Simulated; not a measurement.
Base system: Ru in the hcp (Mg type) structure (space group P6_3/mmc, No. 194; a = 2.722 Å, c = 4.294 Å; relaxed with 0.1 eV smearing). Axes: x lies along a and z along c of the hexagonal cell.

All numbers come from plane-wave PAW DFT at the PBE level (unnamed code 420 eV), scalar-relativistic without spin-orbit coupling.

Strains are applied to the cell and any free atomic positions relax.

One change was made to it. Results:

```csv
quantity,base,after
energy relative to the base (free energy F),0 meV/atom,+0.6 meV/atom
"pressure (mean of the normal stresses, compression positive)",0.0 GPa,-1.5 GPa
```

Which change produced these results?
(A) uniaxial strain ε_xx = +3.00 %
(B) uniaxial strain ε_xx = +0.50 %
(C) uniaxial strain ε_xx = −0.50 %

B, uniaxial strain ε_xx = +0.50 %. For comparison, the pressure in the other runs: uniaxial strain ε_xx = +3.00 % gives -8.1 GPa; uniaxial strain ε_xx = −0.50 % gives 1.6 GPa.

Stability against distortions was not tested. All final runs are without spin polarisation.
